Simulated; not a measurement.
# A computed series for Ni3Sn2S2: element substitutions

The reference is Ni$_{3}$Sn$_{2}$S$_{2}$ (space group R-3m, No. 166; non-magnetic).

```yaml
crystal:
  lattice:
    - [2.71217, 1.56587, 4.34363]
    - [-2.71217, 1.56587, 4.34363]
    - [0.00000, -3.13175, 4.34363]
  atoms:
    - { symbol: Ni, position: [0.50000, 0.50000, 0.00000] }
    - { symbol: Ni, position: [0.00000, 0.50000, 0.50000] }
    - { symbol: Ni, position: [0.50000, 0.00000, 0.50000] }
    - { symbol: Sn, position: [0.00000, 0.00000, 0.00000] }
    - { symbol: Sn, position: [0.50000, 0.50000, 0.50000] }
    - { symbol: S, position: [0.21883, 0.21883, 0.21883] }
    - { symbol: S, position: [0.78117, 0.78117, 0.78117] }
```

Each row replaces one element on all its sites; cell and atoms are relaxed.

Computed with PBEsol (PAW, no SOC).

```
variant  lattice parameter a  c/a ratio
-------  -------------------  ---------
base                 5.424 Å      2.402
Sn → Fe                    …      2.279
Sn → Mn                    …          …
Ni → Pb                    …      1.930
```

### Question
Complete the table.

### Answer

- Sn → Fe, lattice parameter a: 5.122 Å
- Sn → Mn, lattice parameter a: 5.082 Å
- Sn → Mn, c/a ratio: 2.507
- Ni → Pb, lattice parameter a: 7.111 Å

The magnetic state is the one reached from the starting moments; the real material's order can differ, and small cells can't hold many antiferromagnetic ones. No phonon test of stability was made. As relaxed here, Fe2Ni3S2, Mn2Ni3S2 and Sn2Pb3S2 are hypothetical phases, not in the database extracts checked. Seeded moments were not kept for the base. Spin-polarised in the final run: Fe2Ni3S2 and Mn2Ni3S2; the other runs are not. Sn2Pb3S2 changed shape or symmetry markedly on relaxing and may have left the parent's structure type.
